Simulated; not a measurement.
The starting structures come from a database of crystals and need not be the phases stable at ambient conditions.

 Where the default PAW files enter, the runs use the earlier of the program's two default sets.

**Evanescent states of KAsF6 (R-3m, not sure to be the ambient phase, 8 atoms a cell, 13.9 Å³ an atom, 2 GPa at this level) along the normal of (110)**

Calculation: PBEsol (plane waves, PAW).

No gap correction and no spin-orbit coupling.

Energies count from the valence-band top; κ is the least over a 6×6 mesh across the current.

| E (eV) | κ (1/Å) | where |
|---|---|---|
| 0.12 | 0.292 | Γ |
| 0.38 | 0.453 | Γ |
| 0.62 | 0.477 | Γ |
| 0.88 | 0.496 | Γ |
| 1.12 | 0.510 | Γ |
| 1.38 | ___ | Γ |
| 1.62 | ___ | Γ |
| 1.88 | ___ | Γ |
| 2.12 | ___ | Γ |
| 2.38 | ___ | Γ |
| 2.62 | ___ | Γ |
| 2.88 | ___ | Γ |
| 3.12 | ___ | Γ |
| 3.38 | ___ | Γ |
| 3.62 | ___ | Γ |
| 3.88 | ___ | Γ |
| 4.12 | 0.424 | Γ |
| 4.38 | 0.390 | Γ |
| 4.62 | 0.347 | Γ |
| 4.88 | 0.289 | Γ |
| 5.12 | 0.200 | Γ |

### Question
What belongs in the gaps?

### Answer

- 1.38, κ (1/Å): 0.520
- 1.62, κ (1/Å): 0.526
- 1.88, κ (1/Å): 0.530
- 2.12, κ (1/Å): 0.530
- 2.38, κ (1/Å): 0.528
- 2.62, κ (1/Å): 0.523
- 2.88, κ (1/Å): 0.515
- 3.12, κ (1/Å): 0.504
- 3.38, κ (1/Å): 0.490
- 3.62, κ (1/Å): 0.473
- 3.88, κ (1/Å): 0.451
